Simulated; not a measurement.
Starting structure for S on the 1x1 (111) surface of fcc Ir, one in a 2x2 cell, started at the site 'bridge Ir-Ir (span 2.7 Å)'.

```xyz
17
Lattice="5.4744 0.0000 0.0000 -2.7372 4.7410 0.0000 0.0000 0.0000 26.0000" Properties=species:S:1:pos:R:3 pbc="T T T"
Ir     0.0000     1.5803     9.7031
Ir    -1.3686     3.9508     9.7031
Ir     2.7372     1.5803     9.7031
Ir     1.3686     3.9508     9.7031
Ir     1.3686     0.7902    11.8962
Ir     0.0000     3.1606    11.8962
Ir     4.1058     0.7902    11.8962
Ir     2.7372     3.1606    11.8962
Ir     0.0000     0.0000    14.1038
Ir    -1.3686     2.3705    14.1038
Ir     2.7372     0.0000    14.1038
Ir     1.3686     2.3705    14.1038
Ir     0.0000     1.5803    16.2969
Ir    -1.3686     3.9508    16.2969
Ir     2.7372     1.5803    16.2969
Ir     1.3686     3.9508    16.2969
S      0.6843     0.3951    18.4169
```

Level of theory: PBE (plane waves to 420 eV, PAW).

Model: 17-atom slab, 6.6 Å thick at the start under the adsorbate (thin: gaps and levels are the slab's own), 6x6x1 mesh, Fermi-Dirac 0.1 eV, dipole correction, 8 atoms held, the rest relaxed; symmetry of the start imposed; no spin, no spin-orbit, no U, no dispersion correction. Held atoms (counted from 1): 1, 2, 3, 4, 5, 6, 7, 8.

**Question.** Which atoms move most when this structure relaxes, how far, and what energy is gained?

**Answer.** the energy falls by 1.17 eV. At the end it is bonded to 3 Ir. In PBE it is, or lies within 0.03 eV of, the lowest of the starts that converged. Moves over a fifth of the largest (Å, atoms counted from 1):

| atom | Δx | Δy | Δz |
|---|---|---|---|
| S17 | 0.68 | 0.39 | -0.41 |

Path of the relaxation:

| step | E − E_final (eV) | largest force component (eV/Å) |
|---|---|---|
| 1 | 1.171 | 2.907 |
| 2 | 0.650 | 1.008 |
| 4 | 0.538 | 0.493 |
| 5 | 0.357 | 0.896 |
| 6 | 0.103 | 0.660 |
| 7 | 0.016 | 0.380 |
| 9 | 0.000 | 0.031 |
| 10 | 0.000 | 0.007 |
